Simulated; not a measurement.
Substrate model: beta-cristobalite SiO2(111) with single silanols, 2x2 cell, lowest Si atoms H-capped and held; cell 10.3 x 10.3 Å at 60°; in-plane lattice constant set by hand; about 7 Å thick over the host's atoms, 24 atoms held. These are PBE-D3(BJ) (plane waves to 420 eV, PAW) values and carry that method's errors. Sampling: 1x1x1 k points. The slab states were run without spin polarisation. Slab thickness, cell and mesh are as stated and are not converged limits. Energies are static: no zero-point or thermal part. Each state was relaxed from one prepared geometry.

One Si2Cl6 a cell is brought to beta-cristobalite SiO2(111) with single silanols. Relaxed result near the molecule:

```
atom     x (Å)   y (Å)   z (Å)
------  ------  ------  ------
H(49)   10.176   0.228   9.827
H(51)    6.889   3.936   9.737
Si(a0)   8.795   2.255  11.936
Si(a1)   9.609   0.822  13.598
Cl(a2)  10.402  -0.834  12.679
Cl(a3)  11.077   1.762  14.674
Cl(a4)   8.102   0.246  14.858
Cl(a5)   7.279   1.319  10.937
Cl(a6)  10.363   2.632  10.665
Cl(a7)   8.121   4.002  12.766
```

What is the adsorption energy against the free Si2Cl6 and the slab before, and how much of it is dispersion?

-0.47 eV (negative: bound); the D3 term gives -0.44 eV of it. Its closest contacts to the rest of the cell: Cl(a6)...H(49) 2.55 Å, Cl(a5)...H(51) 2.91 Å, Cl(a2)...H(49) 3.05 Å.

The cristobalite slab is an idealised model of a hydroxylated silica surface, not a relaxed bulk phase.
